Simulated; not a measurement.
(CdSe)8/(HgS)10 zinc blende (111) superlattice on HgS (CdSe and HgS held in this type, which need not be the stable form)

A (111) superlattice of 8 double layers of CdSe and 10 of HgS (both in the zinc blende type), in-plane lattice that of HgS; the cell holds Cd8Se8Hg10S10 (CdSe and HgS held in this type, which need not be the stable form).

Calculation: PBE (plane waves to 420 eV, PAW). No spin–orbit coupling; with elements this heavy it can move edges by tenths of an eV. Its k-point mesh 9×9×1, Fermi–Dirac width 0.01 eV.

* **period**: 64.02 Å
* **in-plane lattice vector**: 4.237 Å
* **strain of bulk CdSe held on this lattice, in plane and along the normal**: -3.30 %, then +2.78 %
* **PBE gap of the superlattice over the mesh and listed points off it**: under 0.05 eV, a closing that PBE's small gaps can cause
* **slope of the mean potential energy in CdSe**: -1.0 MV/cm × e
* **slope of the mean potential energy in HgS**: +0.8 MV/cm × e

```xyz
36
Lattice="4.2368 0.0000 0.0000 -2.1184 3.6692 0.0000 0.0000 0.0000 64.0195" Properties=species:S:1:pos:R:3 pbc="T T T"
Cd     0.0000     0.0000    -0.0715
Se     0.0000     0.0000     2.6128
Cd     0.0000     2.4461     3.6162
Se     0.0000     2.4461     6.2903
Cd     2.1184     1.2231     7.2949
Se     2.1184     1.2231     9.9674
Cd     0.0000     0.0000    10.9724
Se     0.0000     0.0000    13.6440
Cd     0.0000     2.4461    14.6492
Se     0.0000     2.4461    17.3204
Cd     2.1184     1.2231    18.3254
Se     2.1184     1.2231    20.9965
Cd     0.0000     0.0000    22.0017
Se     0.0000     0.0000    24.6728
Cd     0.0000     2.4461    25.6782
Se     0.0000     2.4461    28.3500
Hg     2.1184     1.2231    29.4170
S      2.1184     1.2231    31.9841
Hg     0.0000     0.0000    32.8588
S      0.0000     0.0000    35.4473
Hg     0.0000     2.4461    36.3183
S      0.0000     2.4461    38.9079
Hg     2.1184     1.2231    39.7763
S      2.1184     1.2231    42.3675
Hg     0.0000     0.0000    43.2345
S      0.0000     0.0000    45.8268
Hg     0.0000     2.4461    46.6928
S      0.0000     2.4461    49.2863
Hg     2.1184     1.2231    50.1514
S      2.1184     1.2231    52.7459
Hg     0.0000     0.0000    53.6103
S      0.0000     0.0000    56.2059
Hg     0.0000     2.4461    57.0697
S      0.0000     2.4461    59.6665
Hg     2.1184     1.2231    60.5345
S      2.1184     1.2231    63.1349
```
